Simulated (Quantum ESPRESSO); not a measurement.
## A self-consistent single point of Sr3MgO4 (Pmmm, 8 atoms in the cell) with Quantum ESPRESSO

Method of the run: LDA (PZ), GBRV 1.5 ultrasoft (LDA) pseudopotentials (plane waves; Quantum ESPRESSO).

The input file:

```fortran
&control
 calculation = 'scf'
 outdir = './out'
 pseudo_dir = './'
 tprnfor = .true.
 tstress = .true.
/
&system
 ibrav = 8
 celldm(1) = 6.6272128273
 celldm(2) = 1.447334878827
 celldm(3) = 2.029583942834
 nat = 8
 ntyp = 3
 ecutwfc = 40
 ecutrho = 200
 occupations = 'fixed'
 nbnd = 38
/
&electrons
 conv_thr = 1.0d-8
 mixing_beta = 0.5
/
ATOMIC_SPECIES
Sr    87.6200  sr_lda_v1.uspp.F.UPF
Mg    24.3050  mg_lda_v1.4.uspp.F.UPF
O     15.9990  o_lda_v1.2.uspp.F.UPF
ATOMIC_POSITIONS crystal
Sr    0.5000000000    0.5000000000    0.2388600000
Sr    0.5000000000    0.5000000000    0.7611400000
Sr    0.0000000000    0.0000000000    0.5000000000
Mg    0.0000000000    0.0000000000    0.0000000000
O     0.0000000000    0.5000000000    0.5000000000
O     0.5000000000    0.0000000000    0.7819700000
O     0.5000000000    0.0000000000    0.2180300000
O     0.0000000000    0.5000000000    0.0000000000
K_POINTS automatic
7 4 3  0 0 0
```

The program printed (abridged):

```
     G-vector sticks info
     --------------------
     sticks:   dense  smooth     PW     G-vecs:    dense   smooth      PW
     Sum        1011     813    239                40835    29235    4703

     bravais-lattice index     =            8
     lattice parameter (alat)  =       6.6272  a.u.
     unit-cell volume          =     855.0053 (a.u.)^3
     number of atoms/cell      =            8
     number of atomic types    =            3
     number of electrons       =        64.00
     number of Kohn-Sham states=           38
     kinetic-energy cutoff     =      40.0000  Ry
     charge density cutoff     =     200.0000  Ry
     scf convergence threshold =      1.0E-08
     mixing beta               =       0.5000
     number of iterations used =            8  plain     mixing
     Exchange-correlation= SLA  PZ   NOGX NOGC
                           (   1   1   0   0   0   0   0)

     crystal axes: (cart. coord. in units of alat)
               a(1) = (   1.000000   0.000000   0.000000 )
               a(2) = (   0.000000   1.447335   0.000000 )
               a(3) = (   0.000000   0.000000   2.029584 )

     reciprocal axes: (cart. coord. in units 2 pi/alat)
               b(1) = (  1.000000  0.000000  0.000000 )
               b(2) = (  0.000000  0.690925  0.000000 )
               b(3) = (  0.000000  0.000000  0.492712 )

     ./sr_lda_v1.uspp.F.UPF
     Pseudo is Ultrasoft + core correction, Zval = 10.0
     Using radial grid of  883 points,  6 beta functions with:
     Q(r) pseudized with  6 coefficients,  rinner =    1.400   1.400   1.400
                                                       1.400   1.400

     ./mg_lda_v1.4.uspp.F.UPF
     Pseudo is Ultrasoft, Zval = 10.0
     Using radial grid of  821 points,  7 beta functions with:
     Q(r) pseudized with  8 coefficients,  rinner =    1.200   1.200   1.200
                                                       1.200   1.200

     ./o_lda_v1.2.uspp.F.UPF
     Pseudo is Ultrasoft + core correction, Zval =  6.0
     Using radial grid of  737 points,  5 beta functions with:
     Q(r) pseudized with  8 coefficients,  rinner =    0.900   0.900   0.900
                                                       0.900   0.900

     atomic species   valence    mass     pseudopotential
     Sr               10.00    87.62000     Sr( 1.00)
     Mg               10.00    24.30500     Mg( 1.00)
     O                 6.00    15.99900     O ( 1.00)

      8 Sym. Ops., with inversion, found

   Cartesian axes

     site n.     atom                  positions (alat units)
         1        Sr     tau(   1) = (   0.5000000   0.7236674   0.4847864  )
         2        Sr     tau(   2) = (   0.5000000   0.7236674   1.5447975  )
         3        Sr     tau(   3) = (   0.0000000   0.0000000   1.0147920  )
         4        Mg     tau(   4) = (   0.0000000   0.0000000   0.0000000  )
         5        O      tau(   5) = (   0.0000000   0.7236674   1.0147920  )
         6        O      tau(   6) = (   0.5000000   0.0000000   1.5870738  )
         7        O      tau(   7) = (   0.5000000   0.0000000   0.4425102  )
         8        O      tau(   8) = (   0.0000000   0.7236674   0.0000000  )

     number of k points=    24
                       cart. coord. in units 2pi/alat
        k(    1) = (   0.0000000   0.0000000   0.0000000), wk =   0.0238095
        k(    2) = (   0.0000000   0.0000000   0.1642373), wk =   0.0476190
        k(    3) = (   0.0000000   0.1727313   0.0000000), wk =   0.0476190
   [... 21 lines left out ...]

     Dense  grid:    40835 G-vectors     FFT dimensions: (  30,  45,  64)

     Smooth grid:    29235 G-vectors     FFT dimensions: (  27,  40,  60)

     Initial potential from superposition of free atoms

     starting charge      63.6187, renormalised to      64.0000

     negative rho (up, down):  1.884E-01 0.000E+00

     Self-consistent Calculation

     iteration #  1     ecut=    40.00 Ry     beta= 0.50
     Davidson diagonalization with overlap
     ethr =  1.00E-02,  avg # of iterations =  2.1

     negative rho (up, down):  1.893E-01 0.000E+00

     total energy              =    -464.84278985 Ry
     estimated scf accuracy    <       2.57896525 Ry

     iteration #  2     ecut=    40.00 Ry     beta= 0.50
     Davidson diagonalization with overlap
     ethr =  4.03E-03,  avg # of iterations =  3.2

     negative rho (up, down):  1.916E-01 0.000E+00

     total energy              =    -465.51226027 Ry
     estimated scf accuracy    <       1.84658146 Ry

     iteration #  3     ecut=    40.00 Ry     beta= 0.50
     Davidson diagonalization with overlap
     ethr =  2.89E-03,  avg # of iterations =  2.0

     negative rho (up, down):  1.948E-01 0.000E+00

     total energy              =    -465.82001788 Ry
     estimated scf accuracy    <       0.03148455 Ry

   [... 6 blocks of this kind left out ...]

     iteration # 10     ecut=    40.00 Ry     beta= 0.50
     Davidson diagonalization with overlap
     ethr =  1.32E-09,  avg # of iterations =  2.1

     negative rho (up, down):  1.956E-01 0.000E+00

     total energy              =    -465.83095919 Ry
     estimated scf accuracy    <       0.00000013 Ry

     iteration # 11     ecut=    40.00 Ry     beta= 0.50
     Davidson diagonalization with overlap
     ethr =  2.05E-10,  avg # of iterations =  2.4

     negative rho (up, down):  1.956E-01 0.000E+00

     End of self-consistent calculation

          k = 0.0000 0.0000 0.0000 (  3657 PWs)   bands (ev):

   -66.0511 -33.5062 -33.4809 -33.4367 -25.5589 -24.5242 -24.4549  -9.0544
    -8.6208  -7.9455  -7.8807  -7.6533  -7.4477  -6.7656  -6.7402  -6.7189
    -6.4157  -6.3514  -6.2829  -5.1467   4.8138   5.2929   5.4491   5.9955
     6.3564   6.5289   6.6326   6.7754   6.7860   7.0941   7.1548   7.1885
    10.0247  10.5129  12.7386  12.9894  13.4488  13.4864

          k = 0.0000 0.0000 0.1642 (  3677 PWs)   bands (ev):

   -66.0511 -33.5062 -33.4809 -33.4367 -25.5587 -24.5133 -24.4663  -8.8332
    -8.6774  -8.1650  -7.8755  -7.7857  -7.4468  -6.8295  -6.7368  -6.6606
    -6.3966  -6.3045  -5.9648  -5.3667   5.1291   5.4522   5.6665   6.1479
     6.2403   6.3684   6.5548   6.6280   6.6374   6.8580   6.8750   7.0315
    10.8114  10.9850  12.4429  12.4866  12.9758  13.8736

   [... 22 blocks of this kind left out ...]

     highest occupied, lowest unoccupied level (ev):     7.1885   10.0247

!    total energy              =    -465.83095922 Ry
     estimated scf accuracy    <          4.0E-09 Ry

     The total energy is the sum of the following terms:
     one-electron contribution =    -155.68376921 Ry
     hartree contribution      =     106.23576890 Ry
     xc contribution           =    -100.27178934 Ry
     ewald contribution        =    -316.11116957 Ry

     convergence has been achieved in  11 iterations

     negative rho (up, down):  1.956E-01 0.000E+00

     Forces acting on atoms (cartesian axes, Ry/au):

     atom    1 type  1   force =     0.00000000    0.00000000   -0.00401083
     atom    2 type  1   force =     0.00000000    0.00000000    0.00401083
     atom    3 type  1   force =     0.00000000    0.00000000    0.00000000
     atom    4 type  2   force =     0.00000000    0.00000000    0.00000000
     atom    5 type  3   force =     0.00000000    0.00000000    0.00000000
     atom    6 type  3   force =     0.00000000    0.00000000   -0.00527030
     atom    7 type  3   force =     0.00000000    0.00000000    0.00527030
     atom    8 type  3   force =     0.00000000    0.00000000    0.00000000

     Total force =     0.009366     Total SCF correction =     0.000055

     negative rho (up, down):  1.956E-01 0.000E+00
          total   stress  (Ry/bohr**3)                   (kbar)     P=      -74.14
  -0.00049542   0.00000000   0.00000000          -72.88        0.00        0.00
   0.00000000  -0.00049448   0.00000000            0.00      -72.74        0.00
   0.00000000   0.00000000  -0.00052200            0.00        0.00      -76.79

   JOB DONE.
```

The run converged in 11 iterations.

The starting cell comes from a database of computed structures (which also holds hypothetical and non-ambient phases and stackings), without a prior relaxation at this level. With a pressure of about -7 GPa the cell is away from its equilibrium volume at this level.

Cost on one core of a shared machine: roughly 80 s.
